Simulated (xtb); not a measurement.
xtb 6.7.1, GFN2-xTB: Hf(OiPr)3(OtBu) (CC(C)[O][Hf]([O]C(C)C)([O]C(C)C)[O]C(C)(C)C), 48 atoms. The geometry is a generated start, not checked to be a minimum at this level.

```json
{
  "method": "GFN2-xTB",
  "--acc": "1 (default)",
  "--etemp (K)": "300 (default)",
  "detailed input (--input)": "none: ANC optimiser, Lindh (1995) Hessian, microcycle=20, maxdispl=1.0, hlow=0.01 (default)",
  "basis_functions": "108",
  "valence_electrons": "110"
}
```

Charge 0 and multiplicity 1 are set for this test and not shown to be the ground state.

The structure is relaxed from this start with --opt LEVEL for the levels crude, sloppy, loose, lax, normal, tight, vtight, extreme, once each. Up to the end of the extreme run atoms move by at most 2.1 Å along an axis.

Q: Choose the cheapest level whose final energy lies within 1 meV of that of extreme.

A: tight: 94 cycles against 115, ending 0.24 meV above.

```
level    cycles  energy above the extreme run (meV)  gradient norm (eV/Å)
-------  ------  ----------------------------------  --------------------
crude         1                                  62                  0.12
sloppy        1                                  62                  0.12
loose         1                                  62                  0.12
lax           1                                  62                  0.12
normal       44                                  25                 0.015
tight        94                                0.24                0.0049
vtight      114                          under 0.01                0.0018
extreme     115                                   —                0.0010
```
